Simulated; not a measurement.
**TiCu (P4/nmm): resistivity and electron-phonon coupling**

Data:

```
CELL_PARAMETERS angstrom
      3.07890     0.00000     0.00000
      0.00000     3.07890     0.00000
      0.00000     0.00000     5.83086
ATOMIC_POSITIONS crystal
  Ti 0.00000 0.50000 0.35471
  Ti 0.50000 0.00000 0.64529
  Cu 0.00000 0.50000 0.89016
  Cu 0.50000 0.00000 0.10984
```

Level of theory: PBEsol, DFPT electron-phonon coupling, linearised Boltzmann equation (plane waves, PAW, scalar-relativistic). How the cell was made: relaxed with this functional, without spin-orbit coupling.

```
Item                                                                                                           Result
----------------------------------------------------------------------------------  ---------------------------------
resistivity at 300 K                                                                 15.3 (x), 15.3 (y), 20 (z) μΩ·cm
resistivity at 77 K                                                                 1.70 (x), 1.70 (y), 2.3 (z) μΩ·cm
electron mean free path at 300 K (weighted by the current that each state carries)       6.5 (x), 6.5 (y), 7.0 (z) nm
electron-phonon coupling λ                                                                                       0.29
transport coupling λ_tr                                                                  0.30 (x), 0.30 (y), 0.29 (z)
logarithmic mean phonon energy                                                                               19.8 meV
density of states at the Fermi level                                                       1.23 states/(eV·spin·cell)
```

A metal at this level (no band gap). Only scattering by harmonic phonons is included (no impurities, grain boundaries, electron-electron scattering or thermal expansion). Spin-orbit coupling is left out. Halving the electron mesh (28x28x16) moves the resistivity by up to 7 % at 300 K, the mean free path by up to 5 %, the coupling by up to 4 %. Smearing 0.20 eV; phonons on a 5x5x3 q mesh, which this run doesn't test and which matters most at low temperature.

Formula and space group known from diffraction (Crystallography Open Database), not checked to be the room-temperature form: TiCu (P4/nmm).
